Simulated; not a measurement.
Defect migration in bixbyite In2O3: interstitial K, charge state +1. Calculation: PBE, PAW (plane waves to 420 eV).

Settings: 80 host sites, the relaxed PBE lattice, one k-point at (0.250, 0.250, 0.250), smearing 0.01 eV, spin-restricted, no image-charge correction. No zero-point or tunnelling terms. The charge state is imposed; whether it is stable for some Fermi level was not computed. Sites that were not tried may lie lower.

Barriers: single points on a 2×2×2 k-point mesh shifted by half a step at the bands' geometries.

The step: several atoms move together, K the farthest; the atom moves 3.21 Å along (-0.18, -0.18, -0.18) of the unit cell; the moving atom starts with neighbours 3 In at 2.70, In at 2.99; 3 O at 2.43, 3 O at 2.63 Å and ends with 3 In at 2.70, In at 2.99; 3 O at 2.43, 3 O at 2.63 Å.

What migration barrier of this step does PBE, PAW give?

0.35 eV, the same both ways. At the saddle the moving atom has neighbours 6 In at 2.83; 6 O at 2.42 Å. The program found a first-order saddle point. Repeated alone, this step only takes K back and forth between the same two sites; migration through the crystal needs other steps, which were not computed.
